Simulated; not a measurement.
An input (r2SCAN, no SOC, earlier PAW set):

Input:
```yaml
crystal:
  lattice:
    - [0, 2.2860651103, 2.2860651103]
    - [2.2860651103, 0, 2.2860651103]
    - [2.2860651103, 2.2860651103, 0]
  atoms:
    - { symbol: N, position: [0, 0, 0] }
    - { symbol: Zr, position: [0.5, 0.5, 0.5] }
basis: { ecutwfc: 500, ecutrho_ratio: 4, xc_grid: 4, fft_grid_basis: typed }
kpoints: { mp_grid: { grid: [22, 22, 22] } }
hamiltonian:
  xc: r2scan
  dispersion: none
  pseudopotentials: { paw: { folder: ./paw }, kind: paw }
scf: { occupations: { method: fermi_dirac, width: 0.1 }, convergence: { dr2_threshold: 0.0000000002 } }
output: { forces: true, stress: true }
checkpoint: { write: state.ck, write_every: 1000 }
```

**Question.** Which symmetry and how many k-points will the program report, and about how many plane waves at Γ?

**Answer.** Space group Fm-3m (ITA 225) with 48 operations, k-points 328 of 10648, and 609 plane waves at Γ.

**Question.** And the final pressure?

**Answer.** 2.57 GPa (compression positive).

Single points use the geometry relaxed with PBE. The cells carry an imposed strain or load. Whether these cells are dynamically stable was not tested. All final runs are without spin polarisation. The cell was made from ZrN in the rock salt structure (space group Fm-3m, No. 225) by this change: isotropic strain −0.51 %.
